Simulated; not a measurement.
**Short convergence ladders for a (110) slab of GaP (cut from a parent of space group no. 216; 12 atoms in the cell)**

```
CELL_PARAMETERS angstrom
      5.46635     0.00000     0.00000
      0.00000     3.86529     0.00000
      0.00000     0.00000    23.66320
ATOMIC_POSITIONS crystal
  Ga 0.00000 0.25000 0.37749
  Ga 0.50000 0.75000 0.29582
  Ga 0.00000 0.25000 0.54084
  Ga 0.50000 0.75000 0.45916
  Ga 0.00000 0.25000 0.70418
  Ga 0.50000 0.75000 0.62251
  P  0.25000 0.25000 0.29582
  P  0.75000 0.75000 0.37749
  P  0.25000 0.25000 0.45916
  P  0.75000 0.75000 0.54084
  P  0.25000 0.25000 0.62251
  P  0.75000 0.75000 0.70418
```

Base method: PBE (plane waves, PAW).

Base settings: basis.ecutwfc = 30.9 Ry; kpoints.mp_grid.grid = 3 5 1; hamiltonian.xc = pbe; hamiltonian.pseudopotentials = {kind: paw} (the program's default PAW files); scf.occupations.method = fermi_dirac; scf.occupations.width = 0.0015 Ry.

The count of work is k-points × plane waves × bands × iterations; it is no time. Core times come from one kind of shared machine, to one figure; runs under 30 s give none.

**The vacuum**

The mesh stays at the base's, so the ladder's end is converged at best in this setting alone.

Only quantities that move along the ladder and can be compared are tabulated.

| vacuum between outermost atoms (Å) | free energy less the last step's (meV/atom) | largest difference of a force vector from the last step's (eV/Å) | gap on the mesh (eV) | count of work / last |
|---|---|---|---|---|
| 3.0 | -89.12 | 1.651 | 0.930 | 0.32 |
| 4.0 | -12.14 | 0.300 | 0.671 | 0.39 |
| 5.0 | -1.25 | 0.038 | 0.663 | 0.42 |
| 6.0 | -0.26 | 0.012 | 0.693 | 0.44 |
| 7.0 | -0.09 | 0.003 | 0.713 | 0.42 |
| 8.0 | -0.03 | 0.001 | 0.724 | 0.44 |
| 10.0 | 0.00 | 0.000 | 0.730 | 0.50 |
| 12.0 | 0.00 | 0.000 | 0.731 | 0.55 |
| 14.0 | 0.00 | 0.000 | 0.732 | 0.60 |
| 17.0 | -0.01 | 0.000 | 0.732 | 0.67 |
| 20.0 | 0.00 | 0.000 | 0.732 | 0.74 |
| 25.0 | 0.00 | 0.000 | 0.732 | 0.87 |
| 30.0 | 0.00 | 0.000 | 0.732 | 1.0 |

Smallest vacuum between outermost atoms (Å) that holds the free energy within 0.5 meV/atom of the last step, with all finer ones: 6.0, at 0.44 of the last step's count of work; the step before is off by 1.3 meV/atom.

Smallest vacuum between outermost atoms (Å) that holds the gap on the mesh within 0.01 eV of the last step, with all finer ones: 8.0, at 0.44 of the last step's count of work; the step before is off by 0.018 eV.

Smallest vacuum between outermost atoms (Å) that holds the forces within 0.01 eV/Å of the last step, with all finer ones: 7.0, at 0.42 of the last step's count of work; the step before is off by 0.012 eV/Å.

**The plane-wave cutoff**

The mesh stays at the base's, so the ladder's end is converged at best in this setting alone.

Only quantities that move along the ladder and can be compared are tabulated.

| basis.ecutwfc | free energy less the last step's (meV/atom) | largest difference of a force vector from the last step's (eV/Å) | gap on the mesh (eV) | count of work / last |
|---|---|---|---|---|
| 15.4 Ry | 3231.71 | 0.081 | 0.766 | 0.16 |
| 18.4 Ry | 704.22 | 0.061 | 0.752 | 0.18 |
| 21.7 Ry | 97.31 | 0.005 | 0.739 | 0.24 |
| 26.1 Ry | 6.34 | 0.003 | 0.732 | 0.28 |
| 30.9 Ry | 1.11 | 0.000 | 0.732 | 0.36 |
| 37.1 Ry | 0.22 | 0.000 | 0.732 | 0.47 |
| 46.3 Ry | 0.04 | 0.000 | 0.732 | 0.65 |
| 61.7 Ry | 0.00 | 0.000 | 0.732 | 1.0 |

Coarsest basis.ecutwfc that holds the gap on the mesh within 0.01 eV of the last step, with all finer ones: 21.7 Ry, at 0.24 of the last step's count of work; the step before is off by 0.020 eV.

Coarsest basis.ecutwfc that holds the free energy within 0.5 meV/atom of the last step, with all finer ones: 37.1 Ry; the step before is off by 1.1 meV/atom.

Coarsest basis.ecutwfc that holds the forces within 0.01 eV/Å of the last step, with all finer ones: 21.7 Ry, at 0.24 of the last step's count of work; the step before is off by 0.061 eV/Å.

**The depth of the relaxed slab**

On the (110) slab of GaP (cut from a parent of space group no. 216; 4 atoms in the cell), and deeper slabs.

In this ladder: relax = atoms; relax.f_tol = 0.02 eV/Å.

Surface energy = (E_slab − N e_bulk)/2A, with e_bulk from the bulk crystal on its finest mesh (256 k-points); errors per atom of slab and bulk, whose meshes differ, grow with N.

The mesh stays at the base's, so the ladder's end is converged at best in this setting alone.

Only quantities that move along the ladder and can be compared are tabulated.

| atoms | surface energy (J/m²) | gap on the mesh (eV) | relaxation steps | core time / last (rough) |
|---|---|---|---|---|
| 4 | 0.583 | 1.868 | 6 | 0.2 |
| 8 | 0.753 | 1.270 | 6 | 0.3 |
| 16 | 0.775 | 1.235 | 6 | 1.0 |
| 20 | 0.780 | 1.261 | 5 | 1 |

Smallest size that holds the surface energy within 0.05 J/m² of the last step, with all finer ones: 8, at about 0.3 of the last step's time; the step before is off by 0.20 J/m².

Smallest size that holds the gap on the mesh within 0.1 eV of the last step, with all finer ones: 8, at about 0.3 of the last step's time; the step before is off by 0.61 eV.

On the base run: the starting cell has typed, rounded lattice constants, without a prior relaxation at this level. The slab is cut from that crystal, and its faces are unrelaxed. Its lattice was rescaled by up to half a per cent. Spin polarisation is off, though cut faces can carry moments; a gap of a slab can lie between surface states. In the base run, forces exceed 1 eV/Å.

Keys are those of the program.
